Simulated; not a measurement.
Base system: a 24-atom supercell of Si in the diamond structure (space group Fd-3m, No. 227; a = 5.434 Å) at its relaxed geometry.

Computed with PBEsol, no spin-orbit coupling, earlier PAW set.

Before the change:

The pressure comes out as 0.0 GPa and the mean distance from the defect site to its nearest host atoms is 2.35 Å.

Modification: a neutral C on a Si site, atoms relaxed at fixed cell, starting from a slightly rattled geometry.

Q: How does this affect the pressure, total moment of the cell and mean distance from the defect site to its nearest host atoms?

A: The pressure goes from zero to -4.6 GPa; the total moment of the cell is 0.0 μB; the mean distance from the defect site to its nearest host atoms falls by 0.30 Å to 2.05 Å.

The cell is small, so the values are those of an ordered compound at a high defect concentration; dilute-limit values will differ. Seeded moments were not kept for C on a Si site. The defect cell was run with spin polarisation allowed and ends non-magnetic.
